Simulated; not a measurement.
Given:

```xyz
5
Lattice="3.9145 0.0000 0.0000 0.0000 3.9145 0.0000 0.0000 0.0000 3.9145" Properties=species:S:1:pos:R:3 pbc="T T T"
Sr     0.0000     0.0000     0.0000
Ti     1.9572     1.9572     1.9572
O      1.9572     0.0000     1.9572
O      0.0000     1.9572     1.9572
O      1.9572     1.9572     0.0000
```

No spin polarisation.

Calculations: DFT with PBEsol, PAW potentials and a 420 eV plane-wave cutoff, no SOC. Settings: 9×9×9 k-points, 0.05 eV Fermi–Dirac smearing.

Problem. Estimate the pressure.

Solution. -3.21 GPa.

The cells carry an imposed strain or load. Stability against distortions was not tested. The final runs are not spin-polarised. The cell was made from SrTiO$_{3}$ in the cubic perovskite structure (space group Pm-3m, No. 221) by this change: isotropic strain +0.60 %. Many cubic perovskites are stable only at high temperature; tilts and polar distortions were not tested.
